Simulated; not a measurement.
## The (001) surface of TaP in its 1x1 cell (cut with top plane Ta, bottom plane P), outermost plane spacing 0.95 Å in the ideal cut

These are PBE (plane waves to 420 eV, PAW) values and carry that method's errors.

Slab: 8 atoms, P4Ta4, 9.5 Å thick at the start (thin: gaps and levels are the slab's own); k 11x11x1, smearing 0.1 eV, dipole-corrected; all atoms relaxed; start symmetry kept, larger cells not searched; no spin, no spin-orbit, no U.

The surface energy (mean of two unlike faces) is 2.45 J/m^2, the surface energy before relaxation (mean of two unlike faces) comes out as 2.50 J/m² and the work function of the top face is 4.34 eV. The energy released by relaxation is 0.071 eV and the cost is around 6 core-minutes (rough).
